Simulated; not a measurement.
Nb under a change: uniaxial strain ε_zz = −3.00 %

The reference is Nb in the bcc (W type) structure (space group Im-3m, No. 229; a = 3.311 Å; relaxed with 0.1 eV smearing). Axes: x, y, z lie along the cube axes.

It is then changed as follows: uniaxial strain ε_zz = −3.00 %, all other strain components held at zero, atoms relaxed at fixed cell.

Calculations: PBE, scalar-relativistic without spin-orbit coupling. Settings: 28×28×28 k-points, 0.1 eV Fermi–Dirac smearing.

* **Volume per atom**: 17.61 Å³ (base 18.16 Å³)
* **Space group**: I4/mmm (No. 139) (base Im-3m (No. 229))
* **Shortest interatomic distance**: 283.9 pm (base 286.8 pm)
* **Energy relative to the base (free energy F)**: +13 meV/atom
* **Band gap**: zero (base zero)
* **Stress (xx, yy, zz, yz, xz, xy; compression positive)**: (4.4, 4.4, 7.7, 0.0, 0.0, 0.0) GPa

Whether these cells are dynamically stable was not tested. The final runs are not spin-polarised.
